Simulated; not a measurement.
## Can NiSi₂ replace Cu in a narrow line?

NiSi2 (Fm-3m) has a bulk resistivity ρ₀ of 11.2 μΩ·cm and a mean free path ℓ of 13.5 nm. Cu (Fm-3m) has a bulk resistivity ρ₀ of 1.66 μΩ·cm and a mean free path ℓ of 40.5 nm. Both at 300 K by PBEsol, DFPT electron-phonon coupling, linearised Boltzmann equation (plane waves, PAW, scalar-relativistic); third figures are kept for the arithmetic, and halving the electron mesh moves ρ₀ by up to 4 and 1 % at 300 K, and ℓ by up to 3 and 1 % (the most at any temperature). Cell of NiSi₂: a = 3.8111 Å, b = 3.8111 Å, c = 3.8111 Å, α = 60.00°, β = 60.00°, γ = 60.00°. Remarks on NiSi₂: eigensolver warning.

Square wire of width d: ρ = ρ₀ {1 + (3/4)(1 − p) ℓ/d + (3/2) [R/(1 − R)] ℓ/D}, with p = 0, R = 0.2, D = d.

Problem. Reduce the formula and give each metal's size term.

Solution. With D = d the size term is Kρ₀ℓ/d, K = 0.75 × 1.0 + 1.5 × 0.2/0.80 = 1.12. NiSi₂: ρ₀ℓ = 15.1×10⁻¹⁶ Ω·m², ρ = 11.2 + 169/d. Cu: 6.72×10⁻¹⁶ Ω·m², ρ = 1.66 + 75.3/d (μΩ·cm, d in nm).

Problem. Do these numbers give a width at which NiSi₂ overtakes?

Solution. Nowhere: neither ρ₀ nor ρ₀ℓ of NiSi₂ lies under that of Cu.

Problem. Give copper a liner of 2.5 nm on each side that carries no current, and suppose that NiSi₂ needs no liner. Find the resistance of 1 μm of line, ρL/d², in square trenches of width w. Take w = 9, 12, 18, 36 nm.

Solution. 
| w (nm) | ρ, NiSi₂ (μΩ·cm) | Ω/μm, NiSi₂ | core d (nm) | ρ, Cu (μΩ·cm) | Ω/μm, Cu |
|---|---|---|---|---|---|
| 9 | 30 | 3700 | 4 | 20 | 12800 |
| 12 | 25 | 1760 | 7 | 12.4 | 2500 |
| 18 | 21 | 640 | 13 | 7.5 | 440 |
| 36 | 15.9 | 123 | 31 | 4.1 | 43 |

The line of NiSi₂ has the lower resistance at w = 9, 12 nm. The line of Cu has the lower resistance at w = 18, 36 nm. For Cu, d lies under 0.3 ℓ at w = 9, 12 nm, where the formula is only a guide.

The formula is the first-order form of the Fuchs-Sondheimer and Mayadas-Shatzkes models for a square wire of an isotropic metal and fails where d lies far under ℓ. Specularity, reflection and grain size are typed assumptions. With a current-weighted ℓ the product lies above the one-path value, by more the wider the paths spread. Impurities, surface states and whether the polymorph can be grown are outside these numbers.

Treated as nonmagnetic (a ferromagnetic start lost its moment, other orders weren't tried): NiSi2 (Fm-3m).
